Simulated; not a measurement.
A periodic model of amorphous Ge$_{24}$Te$_{24}$:

```xyz
48
Lattice="10.7605 -0.6384 -0.1392 -0.6384 11.8551 -0.7046 -0.1392 -0.7046 10.6736" Properties=species:S:1:pos:R:3 pbc="T T T"
Ge     3.3538     5.9571     3.1967
Ge    10.5207     0.0561     0.2581
Ge     7.3764     4.8173     0.0798
Ge     7.8475    -1.1211    10.5147
Ge     1.8221     8.0638    -0.1884
Ge     5.9382     6.9329    -0.2630
Ge     4.9233     1.0268     6.0246
Ge     8.6298     7.3218     9.2255
Ge     2.4426     9.7202     3.1543
Ge    -0.2547     4.7558     2.8831
Ge     0.0515     8.9272     6.1208
Ge     2.2514     1.4428     3.5853
Ge     0.8337     3.0078    10.0001
Ge     6.1834     3.5701     4.7282
Ge     4.6772     7.5947     8.4922
Ge     2.9177     3.7532     4.5071
Ge     6.2129     2.8025     1.5795
Ge     6.7848     8.1004     1.8415
Ge    -0.2345     4.8263     7.7316
Ge     3.3824    -0.7887     9.4621
Ge     9.2773     7.7208     2.5622
Ge     8.0424     2.2992     8.4870
Ge     3.4804     4.3638     6.8646
Ge    10.0904    -0.4149     3.9910
Te     1.4439    11.2441     5.3097
Te     8.9370     6.1995     6.7370
Te     8.0557     5.2206     3.3692
Te     0.1392    10.4027     1.6487
Te     8.8754     1.9732     1.8964
Te     0.0717     9.6533     8.8151
Te     3.5912     5.7499     0.5222
Te     3.0334     2.3069     8.4205
Te     2.3651     1.8193     0.8568
Te     3.8799     9.9210    -0.1184
Te     2.0373     6.4991     7.7044
Te    10.0866     0.4790     8.3853
Te     5.1800     7.7352     3.9457
Te     6.6931     9.2091     7.6434
Te     9.8683     5.9002     0.0951
Te     4.1173    10.2224     6.3669
Te     1.0445     7.2636     3.8303
Te     5.9281     0.7328     9.8603
Te     8.5709     9.2850     4.8010
Te     7.7370     1.4830     5.8649
Te     6.9860    10.7756     1.8312
Te     0.2774     3.4939     5.3288
Te     4.7698     0.4773     3.2718
Te     6.0110     4.9928     7.1016
```

Computed with PBE-D3(BJ), scalar-relativistic without spin-orbit coupling, PAW (unnamed code default set, large-core Te) (plane waves to 420 eV).

The cell was made by melting and quenching with the CHGNet potential and then relaxed with DFT. The hot cell started wider than the set density and was brought back towards it in steps. It is the lowest in DFT energy of 4 quenches. It is a model cell: composition and starting density were chosen by hand, and all elements were melted together. The geometry includes D3(BJ) dispersion. Its density started from a set value of 5.64 and ended at 5.90 g/cm³. Cooling (nominally 42 K/ps over its main leg) ran many orders faster than in experiment, which tends to leave more defects and strain. A cell of this size samples the disorder only roughly. Volume and shape were free in the relaxation. Stress components on the final sampling reach 0.8 GPa. On a 2×2×2 Γ-centred mesh force components of up to 0.27 eV/Å stay, since the relaxation ran on one k-point at (1/4, 1/4, 1/4).

Bonds are counted up to Ge-Ge 2.85 Å, Ge-Te 3.12 Å, Te-Te 3.31 Å.

Problem. Give the coordination numbers, mean bond lengths and angles.

Solution. 
| Property | Value |
|---|---|
| Mean coordination of Ge | 3.71 (12 with 3, 8 with 4, 3 with 5, 1 with 6) |
| Mean coordination of Te | 3.21 (4 with 2, 12 with 3, 7 with 4, 1 with 5) |
| Mean Ge-Te bond | 2.821 Å (spread 0.103 Å, 71 counted) |
| Mean Ge-Ge bond | 2.602 Å (spread 0.069 Å, 9 counted) |
| Mean Te-Te bond | 3.095 Å (spread 0.064 Å, 3 counted) |
| Bond angle at Ge | mean 103.5°, spread 22.0° |
| Bond angle at Te | mean 103.1°, spread 23.8° |

Problem. List the pairs of like atoms that count as bonded by the rules above.

Solution. Ge1-Ge16 (2.60 Å), Ge2-Ge4 (2.61 Å), Ge3-Ge17 (2.77 Å), Ge3-Ge6 (2.58 Å), Ge6-Ge15 (2.61 Å), Ge6-Ge18 (2.55 Å), Ge12-Ge16 (2.58 Å), Ge16-Ge23 (2.50 Å), Ge18-Ge21 (2.62 Å), Te25-Te40 (3.05 Å), Te26-Te48 (3.19 Å), Te38-Te40 (3.05 Å).

Problem. What Bader charges do the atoms carry, from a run on one k-point at (1/4, 1/4, 1/4)?

Solution. Means (range): Ge +0.28 e (+0.04 to +0.39), Te -0.28 e (-0.35 to -0.12).
| atom | charge (e) |
|---|---|
| Ge1 | +0.24 |
| Ge2 | +0.34 |
| Ge3 | +0.20 |
| Ge4 | +0.30 |
| Ge5 | +0.36 |
| Ge6 | +0.04 |
| Ge7 | +0.33 |
| Ge8 | +0.30 |
| Ge9 | +0.37 |
| Ge10 | +0.33 |
| Ge11 | +0.35 |
| Ge12 | +0.25 |
| Ge13 | +0.37 |
| Ge14 | +0.29 |
| Ge15 | +0.27 |
| Ge16 | +0.07 |
| Ge17 | +0.30 |
| Ge18 | +0.18 |
| Ge19 | +0.24 |
| Ge20 | +0.39 |
| Ge21 | +0.30 |
| Ge22 | +0.31 |
| Ge23 | +0.24 |
| Ge24 | +0.36 |
| Te25 | -0.27 |
| Te26 | -0.25 |
| Te27 | -0.30 |
| Te28 | -0.34 |
| Te29 | -0.35 |
| Te30 | -0.31 |
| Te31 | -0.27 |
| Te32 | -0.28 |
| Te33 | -0.32 |
| Te34 | -0.31 |
| Te35 | -0.24 |
| Te36 | -0.31 |
| Te37 | -0.22 |
| Te38 | -0.24 |
| Te39 | -0.33 |
| Te40 | -0.12 |
| Te41 | -0.29 |
| Te42 | -0.27 |
| Te43 | -0.31 |
| Te44 | -0.29 |
| Te45 | -0.26 |
| Te46 | -0.31 |
| Te47 | -0.28 |
| Te48 | -0.26 |
